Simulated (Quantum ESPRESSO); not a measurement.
Worked example: self-consistent single point of HfRh (Pm-3m, 8 atoms in the cell) in Quantum ESPRESSO.

Method of the run: PBEsol, SSSP 1.1.2 efficiency (PBE) pseudopotentials (plane waves; Quantum ESPRESSO 7.5).

The change in words: 2 x 2 x 1 supercell, mesh divided and rounded up; K_POINTS: automatic 7 7 7 0 0 0 → automatic 4 4 7 0 0 0. Reference geometry:
```xyz
2
Lattice="3.2270 0.0000 0.0000 0.0000 3.2270 0.0000 0.0000 0.0000 3.2270" Properties=species:S:1:pos:R:3 pbc="T T T"
Rh     1.6135     1.6135     1.6135
Hf     0.0000     0.0000     0.0000
```

Reference input (self-consistent single point, DFT, PBEsol, plane waves, SSSP 1.1.2 efficiency (PBE) pseudopotentials): ecutwfc = 60 Ry; occupations = smearing; smearing = cold; degauss = 0.0147 Ry; input_dft = pbesol; potentials = {Rh: Rh_ONCV_PBE-1.0.oncvpsp.upf, Hf: Hf-sp.oncvpsp.upf}; K_POINTS = automatic 7 7 7 0 0 0; conv_thr = 1e-10 Ry. This run's input differs from it in these lines:

```diff
@@ -11,3 +11,3 @@
     ibrav = 0,
-    nat = 2,
+    nat = 8,
     ntyp = 2,
@@ -26,9 +26,15 @@
 ATOMIC_POSITIONS {crystal}
-Rh    0.50000000    0.50000000    0.50000000
+Rh    0.25000000    0.25000000    0.50000000
+Rh    0.25000000    0.75000000    0.50000000
+Rh    0.75000000    0.25000000    0.50000000
+Rh    0.75000000    0.75000000    0.50000000
 Hf    0.00000000    0.00000000    0.00000000
+Hf    0.00000000    0.50000000    0.00000000
+Hf    0.50000000    0.00000000    0.00000000
+Hf    0.50000000    0.50000000    0.00000000
 K_POINTS {automatic}
-7 7 7  0 0 0
+4 4 7  0 0 0
 CELL_PARAMETERS {bohr}
-   6.09814620     0.00000000     0.00000000
-   0.00000000     6.09814620     0.00000000
+  12.19629241     0.00000000     0.00000000
+   0.00000000    12.19629241     0.00000000
    0.00000000     0.00000000     6.09814620
```

Output, abridged:

```
     Self-consistent Calculation

     iteration #  1     ecut=    60.00 Ry     beta= 0.70

---- Real-time Memory Report at c_bands before calling an iterative solver
           284 MiB given to the printing process from OS
           245 MiB allocation reported by mallinfo(arena+hblkhd)
------------------

     total energy              =   -1316.89647314 Ry
     estimated scf accuracy    <       1.48842874 Ry

     iteration #  2     ecut=    60.00 Ry     beta= 0.70

---- Real-time Memory Report at c_bands before calling an iterative solver
           309 MiB given to the printing process from OS
   [... lines left out ...]

---- Real-time Memory Report at c_bands before calling an iterative solver
           325 MiB given to the printing process from OS
           294 MiB allocation reported by mallinfo(arena+hblkhd)
------------------

     total energy              =   -1317.81660925 Ry
     estimated scf accuracy    <          1.0E-09 Ry

     iteration # 14     ecut=    60.00 Ry     beta= 0.70

---- Real-time Memory Report at c_bands before calling an iterative solver
           325 MiB given to the printing process from OS
           294 MiB allocation reported by mallinfo(arena+hblkhd)
------------------
     End of self-consistent calculation

     the Fermi energy is    19.7099 ev

!    total energy              =   -1317.81660925 Ry
     estimated scf accuracy    <          5.5E-11 Ry
     smearing contrib. (-TS)   =      -0.00170909 Ry
     internal energy E=F+TS    =   -1317.81490015 Ry

     convergence has been achieved in  14 iterations

     Forces acting on atoms (cartesian axes, Ry/au):

     atom    1 type  1   force =     0.00000010    0.00000010    0.00000000
     atom    2 type  1   force =     0.00000010   -0.00000010    0.00000000
     atom    3 type  1   force =    -0.00000010    0.00000010    0.00000000
     atom    4 type  1   force =    -0.00000010   -0.00000010    0.00000000
     atom    5 type  2   force =     0.00000000    0.00000000    0.00000000
   [... lines left out ...]
     Total force =     0.000000     Total SCF correction =     0.000003
   [... lines left out ...]
     SCF correction compared to forces is large: reduce conv_thr to get better values

          total   stress  (Ry/bohr**3)                   (kbar)     P=        8.83
   0.00006651   0.00000000   0.00000000            9.78        0.00        0.00
   0.00000000   0.00006651   0.00000000            0.00        9.78        0.00
   0.00000000   0.00000000   0.00004698            0.00        0.00        6.91

   JOB DONE.
```

The run converged in 14 iterations. Against the reference run the free energy goes down by 19.5 meV/atom and the pressure moves little (0.96 to 0.88 GPa). The crystal is the same in both runs, so these shifts are no physical effect of the larger cell: the rounded-up mesh samples the Brillouin zone differently, and the energy isn't converged with k-points to this level. The unequal diagonal stresses of this cubic crystal come from the same uneven mesh. The full log also holds: “SCF correction compared to forces is large: reduce conv_thr to get better values”.

The starting cell comes from a database of published, mostly measured structures (it also holds non-ambient and calculated ones), without a prior relaxation at this level. Spin polarisation is off.

Cost on one core of a shared machine: roughly 5 min.
